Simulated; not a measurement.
The starting structures come from a database of crystals and need not be the phases stable at ambient conditions.

 Where the default PAW files enter, the runs use the earlier of the program's two default sets.

Crystal: CdGeO₃ (R-3, not sure to be the ambient phase, 10 atoms a cell, 11.9 Å³ an atom, -8 GPa at this level); both levels run on this one cell.

Complex bands along the normal of (001) by the program (plane waves, PAW, no spin-orbit coupling). r2SCAN gives a gap of 1.96 eV and a slowest mid-gap decay of 0.171 1/Å.

Question: What does PBE give on the same cell, and what does that do to the current through 2 nm?

Answer: Gap 1.38 eV, κ = 0.136 1/Å. The mid-gap transmission through 2 nm changes by exp(2 × 20 × (0.171 − 0.136)) = a factor of 4.1 against r2SCAN.

The program is a first-principles code.
